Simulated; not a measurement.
Results of PBEsol (plane waves, PAW) for Ti2InC (P6₃/mmc, No. 194; structure not from a measured cell).

Numerical settings: plane-wave cutoff 520 eV, 24×24×4 k mesh (along the axes of the cell as run), Fermi–Dirac smearing of 0.046 eV width, no spin polarisation, scalar-relativistic PAW data made under PBE.

Computed at the level's own relaxed cell.

Elastic tensor (GPa, Voigt notation, ions relaxed):

```
  305.2    72.4    60.3     0.0     0.0     0.0
   72.4   305.2    60.3     0.0     0.0     0.0
   60.3    60.3   263.2     0.0     0.0     0.0
    0.0     0.0     0.0    94.6     0.0     0.0
    0.0     0.0     0.0     0.0    94.6     0.0
    0.0     0.0     0.0     0.0     0.0   116.4
```

Q: Work out the Voigt, Reuss and Hill averages of the bulk and shear moduli, Young's modulus and Poisson's ratio from the printed constants.

A: K_V = [C11 + C22 + C33 + 2(C12 + C13 + C23)]/9 = [873.6 + 2 × 193.0]/9 = 140.0 GPa. G_V = [873.6 − 193.0 + 3 × 305.6]/15 = 106.5 GPa. From the compliances S = C⁻¹, K_R = 139.0 and G_R = 105.4 GPa. Hill means: K = 139.5, G = 106.0 GPa. E = 9KG/(3K + G) = 254 GPa, ν = (3K − 2G)/(6K + 2G) = 0.20, K/G = 1.32.

Note: the relaxation could not lower the start's symmetry, so the cell can be a saddle point above a distorted one.

The computed numbers hold no vibrational or temperature effects.
